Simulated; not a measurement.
Surface energy of the (10-12) surface of hcp Zr in its 1x1 cell, outermost plane spacing 0.63 Å in the ideal cut (one of several cuts of this face), worked from total energies, which count from the potentials' own zero.

Method: PBE (plane waves to 420 eV, PAW).

Set-up: 12 atoms, 10.1 Å thick at the start (thin: gaps and levels are the slab's own); mesh 12x5x1; 0.1 eV smearing; dipole correction on; all atoms relaxed; start symmetry kept, larger cells not searched; no spin, no spin-orbit, no U.

```json
[
 {"quantity": "slab, Zr12", "value": "-50200.8271 eV"},
 {"quantity": "bulk cell, Zr2, on the slab's in-plane mesh", "value": "-8367.6698 eV"},
 {"quantity": "area of one face", "value": "24.634 Å²"}
]
```

Problem. What surface energy follows, as the mean over the slab's two faces?

Solution. the slab holds N = 6 bulk cells, so E(slab) − N·E(bulk) = 5.192 eV. Divided by 2A = 49.27 Å² this is 105.4 meV/Å², and with 1 eV/Å² = 16.02 J/m², γ = 1.69 J/m².
